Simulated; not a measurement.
A structure of Cd(S,Se) alloy cell Cd8S5Se3 (wurtzite start) off equilibrium:

```xyz
32
Lattice="8.5493 0.0000 0.0000 -4.2747 7.4032 0.0002 0.0000 0.0003 13.9533" Properties=species:S:1:pos:R:3 pbc="T T T"
Cd     0.0000     2.5488     0.1224
Cd     0.0000     2.4645     6.9443
Cd    -2.0606     6.1371     0.1062
Cd    -2.0629     6.2145     6.8774
Cd     4.2747     2.4550     0.1391
Cd     4.2747     2.3810     6.9607
Cd     2.0606     6.1371     0.1062
Cd     2.0629     6.2144     6.8774
Cd     2.1265     1.2369     3.4999
Cd     2.1282     1.3188    10.4125
Cd     0.0000     4.9250     3.4953
Cd     0.0000     4.8419    10.5208
Cd     6.4228     1.2369     3.4999
Cd     6.4211     1.3188    10.4125
Cd     4.2747     4.9400     3.3995
Cd     4.2747     4.8611    10.4277
S      0.0000     2.4673     2.6753
S      0.0000     2.4693     9.5323
S     -2.1196     6.1787     2.6698
Se    -2.1140     6.1781     9.5634
S      4.2747     2.4479     2.6896
S      4.2747     2.4462     9.5456
S      2.1196     6.1787     2.6698
Se     2.1140     6.1781     9.5634
S      2.1221     1.2575     6.0797
Se     2.1194     1.2329    13.0887
S      0.0000     4.9033     6.0710
S      0.0000     4.9282    13.0988
S      6.4272     1.2575     6.0797
Se     6.4299     1.2329    13.0887
Se     4.2747     4.9201     6.0832
Se     4.2747     4.9471    13.1132
```

Computed with PBE (plane waves to 420 eV, PAW). Scalar-relativistic, without spin–orbit coupling. Its k-point mesh 4×4×2, Fermi–Dirac width 0.01 eV.

Task: What forces act on the atoms (eV/Å, in the order given), and what is the pressure?

Result: 
| atom | Fx | Fy | Fz |
|---|---|---|---|
| Cd1 | 0.000 | -0.089 | -0.171 |
| Cd2 | 0.000 | 0.029 | 0.022 |
| Cd3 | -0.077 | 0.029 | -0.165 |
| Cd4 | -0.075 | -0.070 | 0.055 |
| Cd5 | 0.000 | 0.013 | -0.200 |
| Cd6 | 0.000 | 0.102 | 0.000 |
| Cd7 | 0.077 | 0.029 | -0.165 |
| Cd8 | 0.075 | -0.070 | 0.055 |
| Cd9 | 0.040 | 0.012 | -0.030 |
| Cd10 | 0.027 | -0.099 | 0.005 |
| Cd11 | 0.000 | 0.011 | 0.033 |
| Cd12 | 0.000 | 0.119 | -0.068 |
| Cd13 | -0.040 | 0.012 | -0.030 |
| Cd14 | -0.027 | -0.099 | 0.005 |
| Cd15 | 0.000 | -0.036 | 0.076 |
| Cd16 | 0.000 | 0.068 | -0.056 |
| S17 | 0.000 | 0.034 | 0.093 |
| S18 | 0.000 | 0.029 | 0.028 |
| S19 | 0.033 | -0.015 | 0.007 |
| Se20 | 0.002 | -0.024 | 0.000 |
| S21 | 0.000 | -0.002 | 0.051 |
| S22 | 0.000 | 0.030 | -0.027 |
| S23 | -0.033 | -0.015 | 0.007 |
| Se24 | -0.002 | -0.024 | 0.000 |
| S25 | 0.042 | -0.039 | 0.029 |
| Se26 | 0.030 | 0.059 | 0.123 |
| S27 | 0.000 | 0.059 | -0.036 |
| S28 | 0.000 | -0.031 | 0.175 |
| S29 | -0.042 | -0.039 | 0.029 |
| Se30 | -0.030 | 0.059 | 0.123 |
| Se31 | 0.000 | 0.030 | -0.074 |
| Se32 | 0.000 | -0.071 | 0.107 |

Pressure: -0.41 GPa.
